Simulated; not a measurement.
# What isotropic strain +2.25 % does to InAgTe2

The parent structure is InAgTe₂ in the chalcopyrite structure (space group I-42d, No. 122; a = 6.354 Å, c = 12.637 Å).

One thing is altered: every lattice vector is stretched by 2.25 %, atoms relaxed at fixed cell.

Level of theory: LDA, no spin-orbit coupling. Γ-centred 7×7×7 mesh, Fermi–Dirac width 0.05 eV.

```tsv
quantity	base	changed	shift
volume per atom	31.88 Å³	34.08 Å³	+2.20 Å³
space group	I-42d (No. 122)	I-42d (No. 122)	–
shortest interatomic distance	2.709 Å	2.775 Å	+0.066 Å
energy relative to the base (free energy F)	0 meV/atom	+21 meV/atom	+21 meV/atom
pressure (mean of the normal stresses, compression positive)	0.0 GPa	-2.8 GPa	-2.8 GPa
```

Spin-orbit coupling, missing from the scalar runs, can matter with Te. Whether these cells are dynamically stable was not tested. The final runs are not spin-polarised.
